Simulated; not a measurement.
Functionals compared on SiH3 on the 1x1 (10-10) surface of wurtzite AlN (cut with top plane Al + N), one in a 2x1 cell, started at the site 'top Al #2', in the program (plane waves, PAW). The structure was relaxed with PBE; the other rows are single points on it, each with its references at the same level. Cutoff 420 eV (500 eV for r2SCAN). The points keep PBE's geometry, so the relaxation of a polaron and the settling of charge on one site are left out.

Set-up: 36 atoms, 8.9 Å thick at the start under the adsorbate (thin: gaps and levels are the slab's own); mesh 3x4x1; 0.01 eV smearing; dipole correction on; 16 atoms held, the rest relaxed; no symmetry held; spin-polarised, ending with about 0.8 μB a cell; orders that need a larger cell were not tried, no spin-orbit, no U, no dispersion correction. At the end it is bonded to Al + N. In PBE it is, or lies within 0.03 eV of, the lowest of the starts that converged. These notes are the PBE run's. RPBE: The program's check for a lower electronic state was not made. r2SCAN: The program's check for a lower electronic state was not made. Adsorption energies are against SiH4(g) − ½ H2(g). A negative adsorption energy means that the adsorbate is more stable on the surface than in its reference.

```
functional  adsorption energy (eV)          rough cost of the single point
----------  ----------------------  --------------------------------------
PBE                          -0.18                                       –
RPBE                           ___             very roughly 7 core-minutes
r2SCAN                       -0.34  about 11 core-minutes (a rough figure)
```

**Question.** Some entries are withheld; supply them.

**Answer.** 
- RPBE, adsorption energy (eV): 0.05

The program is a first-principles code.
